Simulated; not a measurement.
(BeTe)7/(ZnS)7 zinc blende (110) superlattice on BeTe, space group Pmm2.

```
CELL_PARAMETERS angstrom
      4.00514     0.00000     0.00000
      0.00000     5.66318     0.00000
      0.00000     0.00000    27.12481
ATOMIC_POSITIONS crystal
  Be 0.00000 0.96935 0.99612
  Te 0.50000 0.22256 0.00165
  Be 0.50000 0.47333 0.07467
  Te 0.00000 0.72384 0.07252
  Be 0.00000 0.97364 0.14697
  Te 0.50000 0.22346 0.14788
  Be 0.50000 0.47399 0.22126
  Te 0.00000 0.72386 0.22126
  Be 0.00000 0.97364 0.29556
  Te 0.50000 0.22346 0.29465
  Be 0.50000 0.47333 0.36786
  Te 0.00000 0.72384 0.37001
  Be 0.00000 0.96935 0.44641
  Te 0.50000 0.22256 0.44088
  Zn 0.50000 0.53028 0.51446
  S  0.00000 0.77195 0.51213
  Zn 0.00000 0.03264 0.58199
  S  0.50000 0.27291 0.58365
  Zn 0.50000 0.53188 0.65244
  S  0.00000 0.77361 0.65157
  Zn 0.00000 0.03076 0.72126
  S  0.50000 0.27253 0.72126
  Zn 0.50000 0.53188 0.79009
  S  0.00000 0.77361 0.79096
  Zn 0.00000 0.03264 0.86054
  S  0.50000 0.27291 0.85888
  Zn 0.50000 0.53028 0.92807
  S  0.00000 0.77195 0.93040
```

The numbers are results of PBE (plane waves to 420 eV, PAW), not measurements. Scalar-relativistic, without spin–orbit coupling; with elements this heavy it can move edges by tenths of an eV. Its k-point mesh 6×4×1, Fermi–Dirac width 0.01 eV.

Question: List the levels next to the gap at Γ of this cell's own (folded) zone, from the top of the valence band (the table ends after a fixed count of bands, which can cut a degenerate set).

Answer: 
```csv
band,E − E_v (eV)
v4,-0.346
v3,-0.163
v2,-0.157
v1,0.000
c1,1.092
c2,1.924
c3,2.179
c4,2.441
```
